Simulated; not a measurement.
System: 1T (CdI2-type) PtTe2. Method: r²SCAN+SOC (PAW).

Excerpt of the program's output:

```
WARN the atoms were moved onto the symmetric positions of the space group found under crystal.symmetry.tolerance 1.0e-5 (fractional …
Crystal: 3 atoms, lattice volume = 73.283 Å³
Basis set: ecut = 560 eV, 2223 PW (Γ), exchange–correlation on 96×96×135 points (27 copies of the dense FFT grid, shifted against one another)
Bands: 60, of which v1, the nominal top of the filled ones, is band 50 counted from 1 (49 counted from 0)
Symmetry: 12 space group operations + 12 with time reversal
k-points: 394 of 3888
Initial density: superposition of atomic densities (chi_scale 0.1, normalization cell, long waves kept (reshape's long-wave potential 0.01 eV rms))
Functional: x = r2scan, c = r2scan; τ floored in thin density (d = 2e-4 eV/Å³)
spin=Noncollinear: Kerker preconditioning applied to the charge; magnetization (m_x, m_y, m_z) channels mix plain (no charge-response kernel on spin).
SCF 1 converged in 12 iterations: F = -26479.960588 eV  dr2 = 1.03e-10
SCF converged after 12 iterations
Free energy (F): -26479.960588 eV
Internal energy: -26479.950825 eV  (E = F + TS)
E sigma→0 (E₀):  -26479.955706 eV
Fermi energy:    13.857567 eV
--- Forces (eV/Å), atoms counted from 1 ---
  atom   1  Te     0.00000000     0.00000000     0.43935893
  atom   2  Te    -0.00000000    -0.00000000    -0.43935893
  atom   3  Pt     0.00000000    -0.00000000     0.00000000
--- Stress (GPa, compression-positive) ---
        4.312766      -0.000000      -0.000000
       -0.000000       4.312766       0.000000
       -0.000000       0.000000       4.639136
  P = ⅓ Tr σ = 4.4216 GPa (44.216 kbar)
```

Q: Write an input file that produces this run.

A: Several could match; the one computed here: 
Input:
```yaml
crystal:
  lattice:
    - [4.0259, 0.0, 0.0]
    - [-2.01295, 3.486532, 0.0]
    - [0.0, 0.0, 5.2209]
  atoms:
    - { symbol: Te, position: [0.333333, 0.666666, 0.254] }
    - { symbol: Te, position: [0.666667, 0.333334, 0.746] }
    - { symbol: Pt, position: [0.0, 0.0, 0.0] }
basis:
  ecutwfc: 560
  ecutrho_ratio: 4
  xc_grid: 3
kpoints:
  mp_grid: { grid: [18, 18, 12] }
hamiltonian:
  xc: r2scan
  dispersion: none
  pseudopotentials: { kind: paw }
scf:
  occupations: { method: fermi_dirac, width: 0.05 }
  convergence: { dr2_threshold: 0.0000000003 }
output:
  forces: true
  stress: true
  eigenvalues: true
magnetization:
  noncollinear: true
  spin_orbit: true
```

The PAW data were made under PBE.

Note: cell and atoms aren't relaxed at this level (largest force 0.44 eV/Å, pressure 4.4 GPa).
